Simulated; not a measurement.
Start of a relaxation of (ZnS)2/(ZnSe)6 wurtzite (11-20) superlattice on ZnSe (ZnS and ZnSe held in this type, which need not be the stable form):

```
CELL_PARAMETERS angstrom
      7.01030     0.00000     0.00000
      0.00000     6.64665     0.00000
      0.00000     0.00000    15.85297
ATOMIC_POSITIONS crystal
  Zn 0.00000 0.00000 0.00000
  S  0.00000 0.37600 0.00000
  Zn 0.66667 0.50000 0.00000
  S  0.66667 0.87600 0.00000
  Zn 0.50000 0.00000 0.11700
  S  0.50000 0.37600 0.11700
  Zn 0.16667 0.50000 0.11700
  S  0.16667 0.87600 0.11700
  Zn 0.00000 0.00000 0.23934
  Se 0.00000 0.37600 0.23934
  Zn 0.66667 0.50000 0.23934
  Se 0.66667 0.87600 0.23934
  Zn 0.50000 0.00000 0.36700
  Se 0.50000 0.37600 0.36700
  Zn 0.16667 0.50000 0.36700
  Se 0.16667 0.87600 0.36700
  Zn 0.00000 0.00000 0.49467
  Se 0.00000 0.37600 0.49467
  Zn 0.66667 0.50000 0.49467
  Se 0.66667 0.87600 0.49467
  Zn 0.50000 0.00000 0.62233
  Se 0.50000 0.37600 0.62233
  Zn 0.16667 0.50000 0.62233
  Se 0.16667 0.87600 0.62233
  Zn 0.00000 0.00000 0.75000
  Se 0.00000 0.37600 0.75000
  Zn 0.66667 0.50000 0.75000
  Se 0.66667 0.87600 0.75000
  Zn 0.50000 0.00000 0.87767
  Se 0.50000 0.37600 0.87767
  Zn 0.16667 0.50000 0.87767
  Se 0.16667 0.87600 0.87767
```

Level of theory: PBE (plane waves to 420 eV, PAW). Scalar-relativistic, without spin–orbit coupling. Its k-point mesh 4×4×2, Fermi–Dirac width 0.01 eV.

Held fixed: cell quantities a, b, angles; free forces relaxed under 0.02 eV/Å.

Question: What does it relax into, and how much energy is released?

Answer: The energy falls by 0.181 eV, and the end has space group Pca2_1, which the start had and the run cannot lower.

```
CELL_PARAMETERS angstrom
      7.01030     0.00000     0.00000
      0.00000     6.64665     0.00000
      0.00000     0.00000    15.84303
ATOMIC_POSITIONS crystal
  Zn 0.99298 0.01195 0.00199
  S  0.99325 0.37780 0.00013
  Zn 0.67368 0.51195 0.00199
  S  0.67342 0.87780 0.00013
  Zn 0.49298 0.01195 0.11502
  S  0.49325 0.37780 0.11688
  Zn 0.17368 0.51195 0.11502
  S  0.17342 0.87780 0.11688
  Zn 0.00665 0.99713 0.23728
  Se 0.99791 0.37456 0.23903
  Zn 0.66001 0.49713 0.23728
  Se 0.66876 0.87456 0.23903
  Zn 0.50225 0.99816 0.36725
  Se 0.49836 0.37280 0.36666
  Zn 0.16442 0.49816 0.36725
  Se 0.16830 0.87280 0.36666
  Zn 0.00087 0.99874 0.49421
  Se 0.99896 0.37287 0.49510
  Zn 0.66580 0.49874 0.49421
  Se 0.66771 0.87287 0.49510
  Zn 0.50087 0.99874 0.62279
  Se 0.49896 0.37287 0.62190
  Zn 0.16580 0.49874 0.62279
  Se 0.16771 0.87287 0.62190
  Zn 0.00225 0.99816 0.74976
  Se 0.99836 0.37280 0.75034
  Zn 0.66442 0.49816 0.74976
  Se 0.66830 0.87280 0.75034
  Zn 0.50665 0.99713 0.87972
  Se 0.49791 0.37456 0.87797
  Zn 0.16001 0.49713 0.87972
  Se 0.16876 0.87456 0.87797
```
